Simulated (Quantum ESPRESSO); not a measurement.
## Short convergence ladders for BaGaSnH (P3m1, 4 atoms in the cell)

```yaml
crystal:
  lattice:
    - [4.63239, 0.00000, 0.00000]
    - [-2.31619, 4.01176, 0.00000]
    - [0.00000, 0.00000, 5.42507]
  atoms:
    - { symbol: Ba, position: [0.33333, 0.66667, 0.00907] }
    - { symbol: Ga, position: [0.00000, 0.00000, 0.41329] }
    - { symbol: Sn, position: [0.66667, 0.33333, 0.54075] }
    - { symbol: H, position: [0.00000, 0.00000, 0.08981] }
```

Base method: LDA (PZ), GBRV 1.5 ultrasoft (LDA) pseudopotentials (plane waves; Quantum ESPRESSO).

Base settings: ecutwfc = 50 Ry; ecutrho = 250 Ry; occupations = smearing; smearing = fd; degauss = 0.0073499 Ry; K_POINTS = automatic 3 3 2 0 0 0; conv_thr = 1e-10 Ry.

The count of work is k-points × plane waves × bands × iterations; it is no time. Core times come from one kind of shared machine, to one figure; runs under 30 s give none.

**The k-point mesh at a smearing width of 0.02 eV**

In this ladder: degauss = 0.00147 Ry.

Only quantities that move along the ladder and can be compared are tabulated.

| K_POINTS | free energy less the last step's (meV/atom) | pressure (GPa) | largest difference of a force vector from the last step's (eV/Å) | count of work / last | core time / last (rough) |
|---|---|---|---|---|---|
| automatic 3 3 2 0 0 0 | 74.65 | -4.16 | 0.158 | 0.033 | 0.09 |
| automatic 5 5 4 0 0 0 | 8.33 | -4.80 | 0.026 | 0.093 | 0.1 |
| automatic 8 8 6 0 0 0 | 0.85 | -4.85 | 0.003 | 0.27 | 0.3 |
| automatic 11 11 8 0 0 0 | 0.09 | -4.85 | 0.000 | 0.60 | 0.5 |
| automatic 13 13 10 0 0 0 | 0.00 | -4.85 | 0.000 | 1.0 | 1 |

Coarsest K_POINTS that holds the free energy within 5 meV/atom of the last step, with all finer ones: automatic 8 8 6 0 0 0, at 0.27 of the last step's count of work and about 0.3 of the last step's time; the step before is off by 8.3 meV/atom.

Coarsest K_POINTS that holds the pressure within 0.05 GPa of the last step, with all finer ones: automatic 8 8 6 0 0 0, at 0.27 of the last step's count of work and about 0.3 of the last step's time; the step before is off by 0.06 GPa.

Coarsest K_POINTS that holds the forces within 0.02 eV/Å of the last step, with all finer ones: automatic 8 8 6 0 0 0, at 0.27 of the last step's count of work and about 0.3 of the last step's time; the step before is off by 0.026 eV/Å.

**The mesh under tetrahedron occupations**

In this ladder: occupations = tetrahedra_opt; smearing = default; degauss = default.

Only quantities that move along the ladder and can be compared are tabulated.

| K_POINTS | free energy less the last step's (meV/atom) | largest difference of a force vector from the last step's (eV/Å) | count of work / last | core time / last (rough) |
|---|---|---|---|---|
| automatic 4 4 3 0 0 0 | 18.77 | 0.060 | 0.063 | 0.2 |
| automatic 7 7 5 0 0 0 | 1.69 | 0.006 | 0.22 | 0.4 |
| automatic 10 10 8 0 0 0 | 0.17 | 0.001 | 0.66 | 0.8 |
| automatic 12 12 9 0 0 0 | 0.00 | 0.000 | 1.0 | 1 |

Coarsest K_POINTS that holds the forces within 0.01 eV/Å of the last step, with all finer ones: automatic 7 7 5 0 0 0, at 0.22 of the last step's count of work and about 0.4 of the last step's time; the step before is off by 0.060 eV/Å.

Coarsest K_POINTS that holds the free energy within 0.5 meV/atom of the last step, with all finer ones: automatic 10 10 8 0 0 0; the step before is off by 1.7 meV/atom.

On the base run: the starting cell comes from a database of computed structures (which also holds hypothetical and non-ambient phases and stackings), without a prior relaxation at this level. Its lattice was rescaled by up to half a per cent. One atom was moved a little off its site on purpose. In the base run, with a pressure of about -4 GPa the cell is away from its equilibrium volume at this level. Without a gap this mesh is coarse (it stands for a supercell whose shortest vector is 11 Å).
